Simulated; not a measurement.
The reference is SrCl2 in the fluorite structure (space group Fm-3m, No. 225; a = 7.0410 Å). Axes: x, y, z lie along the cube axes.

The values are results of DFT with PBE, PAW potentials and a 420 eV plane-wave cutoff, no SOC, not measurements.

Strains are applied to the cell and any free atomic positions relax.

One change was made to it. Results:

The band gap stays 5.24 eV; the electron mass remains 0.38 mₑ (at Γ); the shortest interatomic distance decreases by 0.0084 Å (3.049 Å → 3.040 Å).

Question: Which of these changes matches the shifts?
(A) tensor shear ε_xy = +0.57 %
(B) tensor shear ε_xy = +2.00 %
(C) tensor shear ε_xy = +1.71 %
(D) tensor shear ε_xy = +1.43 %

Answer: A, tensor shear ε_xy = +0.57 %. For comparison, the shortest interatomic distance in the other runs: tensor shear ε_xy = +1.43 % gives 3.028 Å; tensor shear ε_xy = +2.00 % gives 3.020 Å; tensor shear ε_xy = +1.71 % gives 3.024 Å.

Effective masses come from finite differences of ±0.01 Å⁻¹. Whether these cells are dynamically stable was not tested.
